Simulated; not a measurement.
The parent structure is MgS in the rock salt structure (space group Fm-3m, No. 225; a = 5.1551 Å).

Levels (PAW): PBE-D3(BJ) (420 eV, spin-orbit coupling left out); HSE06 (420 eV, no spin-orbit coupling).

Its gap is 2.85 eV with PBE-D3(BJ) and 3.87 eV with HSE06.

Now apply this change: a free-standing slab of 1 layer (2 atoms, 2 a layer) is cut normal to the stacking axis, with 15 Å of vacuum and the in-plane cell relaxed.

With PBE-D3(BJ) the gap becomes 2.65 eV.

If the HSE06 correction stayed the same, what would the HSE06 gap be, and what does the HSE06 run give?

A rigid correction of +1.02 eV gives 3.67 eV. The HSE06 run gives 3.72 eV, so the correction itself changes by +0.05 eV.

Single points use the geometry relaxed with PBE-D3(BJ). HSE06 gaps are upper bounds (no full band path). Stability against distortions was not tested. The base started in Pnma and relaxed to Fm-3m at this level.
